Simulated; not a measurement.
**Response to strain in Be2C**

Base system: Be₂C (space group Fm-3m, No. 225; a = 4.328 Å). Axes: x, y, z lie along the cube axes.

Strains are applied to the cell and any free atomic positions relax.

Level of theory: DFT with PBE, PAW potentials and a 420 eV plane-wave cutoff, spin-orbit coupling left out.

Candidates:
(a) uniaxial strain ε_zz = −1.50 %
(b) uniaxial strain ε_zz = −0.50 %
(c) uniaxial strain ε_zz = −3.00 %

Before the change:

* **Smallest direct gap**: 4.14 eV

Question: Order them by smallest direct gap, highest first.

Answer: (b) uniaxial strain ε_zz = −0.50 % (4.07 eV), (a) uniaxial strain ε_zz = −1.50 % (3.93 eV), (c) uniaxial strain ε_zz = −3.00 % (3.73 eV)

Whether these cells are dynamically stable was not tested.
